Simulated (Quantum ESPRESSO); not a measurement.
# Input and output of a self-consistent single point for LaH3O3 (P2_1/c, 28 atoms in the cell) (Quantum ESPRESSO)

Method: PBEsol, GBRV 1.5 ultrasoft (PBESOL) pseudopotentials (plane waves; Quantum ESPRESSO 7.5).

This input was run:

```fortran
&CONTROL
   calculation = 'scf',
   prefix = 'pwscf',
   outdir = './work',
   pseudo_dir = './',
   tprnfor = .true.,
   tstress = .true.,
/
&SYSTEM
   ibrav = 0,
   nat = 28,
   ntyp = 3,
   ecutwfc = 40,
   ecutrho = 200,
   occupations = 'fixed',
   nbnd = 70,
/
&ELECTRONS
   conv_thr = 1.0d-10,
/
ATOMIC_SPECIES
La   138.9055  la_pbesol_v1.uspp.F.UPF
H      1.0080  h_pbesol_v1.4.uspp.F.UPF
O     15.9990  o_pbesol_v1.2.uspp.F.UPF
ATOMIC_POSITIONS {crystal}
La    0.989390000    0.670340000    0.041260000
La    0.010610000    0.329660000    0.958740000
La    0.010610000    0.170340000    0.458740000
La    0.989390000    0.829660000    0.541260000
H     0.413020000    0.194620000    0.184820000
H     0.586980000    0.805380000    0.815180000
H     0.586980000    0.694620000    0.315180000
H     0.413020000    0.305380000    0.684820000
H     0.761610000    0.974570000    0.207600000
H     0.238390000    0.025430000    0.792400000
H     0.238390000    0.474570000    0.292400000
H     0.761610000    0.525430000    0.707600000
H     0.688670000    0.380920000    0.270350000
H     0.311330000    0.619080000    0.729650000
H     0.311330000    0.880920000    0.229650000
H     0.688670000    0.119080000    0.770350000
O     0.204430000    0.492650000    0.154380000
O     0.795570000    0.507350000    0.845620000
O     0.795570000    0.992650000    0.345620000
O     0.204430000    0.007350000    0.654380000
O     0.234120000    0.187150000    0.173360000
O     0.765880000    0.812850000    0.826640000
O     0.765880000    0.687150000    0.326640000
O     0.234120000    0.312850000    0.673360000
O     0.227820000    0.807200000    0.254900000
O     0.772180000    0.192800000    0.745100000
O     0.772180000    0.307200000    0.245100000
O     0.227820000    0.692800000    0.754900000
K_POINTS {automatic}
3 2 3  0 0 0
CELL_PARAMETERS {angstrom}
   5.475940000     0.000000000     0.000000000
   0.000000000    11.301900000     0.000000000
  -0.709168000     0.000000000     6.846701000
```

The program printed (abridged):

```
     Message from routine setup:
     using ibrav=0 with symmetry is DISCOURAGED, use correct ibrav instead
     G-vector sticks info
     --------------------
     sticks:   dense  smooth     PW     G-vecs:    dense   smooth      PW
     Sum        3515    2801    769               136641    97763   14093

     bravais-lattice index     =            0
     lattice parameter (alat)  =      10.3480  a.u.
     unit-cell volume          =    2859.4869 (a.u.)^3
     number of atoms/cell      =           28
     number of atomic types    =            3
     number of electrons       =       128.00
     number of Kohn-Sham states=           70
     kinetic-energy cutoff     =      40.0000  Ry
     charge density cutoff     =     200.0000  Ry
     scf convergence threshold =      1.0E-10
     mixing beta               =       0.7000
     number of iterations used =            8  plain     mixing
     Exchange-correlation= SLA  PW   PSX  PSC
                           (   1   4  10   8   0   0   0)

     crystal axes: (cart. coord. in units of alat)
               a(1) = (   1.000000   0.000000   0.000000 )
               a(2) = (   0.000000   2.063920   0.000000 )
               a(3) = (  -0.129506   0.000000   1.250324 )

     reciprocal axes: (cart. coord. in units 2 pi/alat)
               b(1) = (  1.000000 -0.000000  0.103578 )
               b(2) = (  0.000000  0.484515 -0.000000 )
               b(3) = (  0.000000  0.000000  0.799792 )

     ./la_pbesol_v1.uspp.F.UPF
     Pseudo is Ultrasoft + core correction, Zval = 11.0
     Using radial grid of  995 points,  8 beta functions with:
     Q(r) pseudized with  8 coefficients,  rinner =    1.700   1.700   1.700
                                                       1.700   1.700   1.700
                                                       1.700

     ./h_pbesol_v1.4.uspp.F.UPF
     Pseudo is Ultrasoft, Zval =  1.0
   [... lines left out ...]
        28        O      tau(  28) = (   0.1300558   1.4298835   0.9438698  )

     number of k points=    10
                       cart. coord. in units 2pi/alat
        k(    1) = (   0.0000000   0.0000000   0.0000000), wk =   0.1111111
        k(    2) = (   0.0000000   0.0000000   0.2665975), wk =   0.2222222
        k(    3) = (   0.0000000  -0.2422575   0.0000000), wk =   0.1111111
        k(    4) = (   0.0000000  -0.2422575   0.2665975), wk =   0.2222222
        k(    5) = (   0.3333333   0.0000000   0.0345260), wk =   0.2222222
        k(    6) = (   0.3333333   0.0000000   0.3011235), wk =   0.2222222
        k(    7) = (   0.3333333   0.0000000  -0.2320715), wk =   0.2222222
        k(    8) = (   0.3333333  -0.2422575   0.0345260), wk =   0.2222222
        k(    9) = (   0.3333333  -0.2422575   0.3011235), wk =   0.2222222
        k(   10) = (   0.3333333  -0.2422575  -0.2320715), wk =   0.2222222

     Dense  grid:   136641 G-vectors     FFT dimensions: (  48, 100,  60)

     Smooth grid:    97763 G-vectors     FFT dimensions: (  45,  90,  54)

     Initial potential from superposition of free atoms

     starting charge     127.8823, renormalised to     128.0000

     negative rho (up, down):  3.047E-01 0.000E+00
     Self-consistent Calculation

     iteration #  1     ecut=    40.00 Ry     beta= 0.70
     Davidson diagonalization with overlap
     ethr =  1.00E-02,  avg # of iterations =  2.0

     negative rho (up, down):  2.954E-01 0.000E+00

     total energy              =    -808.17159250 Ry
     estimated scf accuracy    <       6.75127358 Ry

     iteration #  2     ecut=    40.00 Ry     beta= 0.70
     Davidson diagonalization with overlap
     ethr =  5.27E-03,  avg # of iterations =  3.4

     negative rho (up, down):  2.148E-01 0.000E+00

     total energy              =    -809.44116001 Ry
     estimated scf accuracy    <      10.10999467 Ry

     iteration #  3     ecut=    40.00 Ry     beta= 0.70
     Davidson diagonalization with overlap
     ethr =  5.27E-03,  avg # of iterations =  2.4

     negative rho (up, down):  1.899E-01 0.000E+00

     total energy              =    -811.05114498 Ry
     estimated scf accuracy    <       0.22240692 Ry

   [... 10 blocks of this kind left out ...]

     iteration # 14     ecut=    40.00 Ry     beta= 0.70
     Davidson diagonalization with overlap
     ethr =  8.73E-12,  avg # of iterations =  3.6

     negative rho (up, down):  2.312E-01 0.000E+00

     total energy              =    -811.31618711 Ry
     estimated scf accuracy    <          2.4E-10 Ry

     iteration # 15     ecut=    40.00 Ry     beta= 0.70
     Davidson diagonalization with overlap
     ethr =  1.91E-13,  avg # of iterations =  5.0

     negative rho (up, down):  2.312E-01 0.000E+00
     End of self-consistent calculation

          k = 0.0000 0.0000 0.0000 ( 12203 PWs)   bands (ev):

   -28.0018 -27.9645 -27.9256 -27.8876 -16.0398 -15.9780 -15.8551 -15.7713
   -15.6670 -15.5968 -15.5889 -15.4603 -15.4303 -15.3793 -15.3770 -15.2947
   -11.7471 -11.6583 -11.6263 -11.5051 -11.4620 -11.4013 -11.3454 -11.3337
   -11.2662 -11.1737 -11.1423 -11.0996  -3.1894  -3.1247  -3.0802  -2.9880
    -2.9813  -2.8580  -2.8058  -2.7937  -2.6885  -2.5663  -2.4333  -2.3960
    -0.1714   0.0395   0.0935   0.1297   0.1749   0.2864   0.3783   0.4649
     0.4812   0.6106   0.6377   0.7328   0.7409   0.9280   0.9545   0.9789
     0.9791   0.9911   1.1617   1.1957   1.2304   1.2457   1.3226   1.3226
     5.5247   6.7560   6.9601   6.9643   6.9675   6.9845

          k = 0.0000 0.0000 0.2666 ( 12222 PWs)   bands (ev):

   -27.9829 -27.9455 -27.9448 -27.9070 -16.0141 -15.9194 -15.8759 -15.7214
   -15.6877 -15.6614 -15.5388 -15.4715 -15.4558 -15.4017 -15.3602 -15.3429
   -11.7046 -11.6021 -11.5823 -11.5728 -11.4758 -11.4712 -11.3063 -11.3027
   -11.2296 -11.1913 -11.1765 -11.1388  -3.1190  -3.1083  -3.0843  -2.9896
    -2.9760  -2.9691  -2.7229  -2.7073  -2.6736  -2.5619  -2.5260  -2.4286
    -0.1695  -0.1191   0.1220   0.1358   0.1839   0.3122   0.3753   0.3852
     0.5216   0.5239   0.7521   0.8217   0.8482   0.8586   0.8995   1.0036
     1.0148   1.0752   1.0760   1.1291   1.2108   1.2597   1.2618   1.2992
     6.0687   6.7642   6.9331   6.9340   6.9801   7.0260

   [... 8 blocks of this kind left out ...]

     highest occupied, lowest unoccupied level (ev):     1.3876    5.5247

!    total energy              =    -811.31618711 Ry
     estimated scf accuracy    <          4.5E-11 Ry

     The total energy is the sum of the following terms:
     one-electron contribution =    -396.44171979 Ry
     hartree contribution      =     250.56388131 Ry
     xc contribution           =    -290.62526140 Ry
     ewald contribution        =    -374.81308723 Ry

     convergence has been achieved in  15 iterations

     negative rho (up, down):  2.312E-01 0.000E+00

     Forces acting on atoms (cartesian axes, Ry/au):

     atom    1 type  1   force =     0.00020472   -0.00229665   -0.00127126
     atom    2 type  1   force =    -0.00020472    0.00229665    0.00127126
     atom    3 type  1   force =    -0.00020472   -0.00229665    0.00127126
     atom    4 type  1   force =     0.00020472    0.00229665   -0.00127126
     atom    5 type  2   force =     0.02123585    0.00514871    0.00359248
     atom    6 type  2   force =    -0.02123585   -0.00514871   -0.00359248
   [... 17 lines left out ...]
     atom   24 type  3   force =    -0.02581780   -0.00411893    0.00068539
     atom   25 type  3   force =    -0.01409968   -0.02445213    0.00807913
     atom   26 type  3   force =     0.01409968    0.02445213   -0.00807913
     atom   27 type  3   force =     0.01409968   -0.02445213   -0.00807913
     atom   28 type  3   force =    -0.01409968    0.02445213    0.00807913

     Total force =     0.124664     Total SCF correction =     0.000009

     negative rho (up, down):  2.312E-01 0.000E+00
          total   stress  (Ry/bohr**3)                   (kbar)     P=       -9.60
  -0.00005439   0.00000000  -0.00000305           -8.00        0.00       -0.45
   0.00000000  -0.00007658   0.00000000            0.00      -11.26        0.00
  -0.00000305   0.00000000  -0.00006484           -0.45        0.00       -9.54

   JOB DONE.
```

The run converged in 15 iterations.

The starting cell comes from a database of computed structures (which also holds hypothetical and non-ambient phases and stackings), without a prior relaxation at this level.

Cost on one core of a shared machine: roughly 10 min.
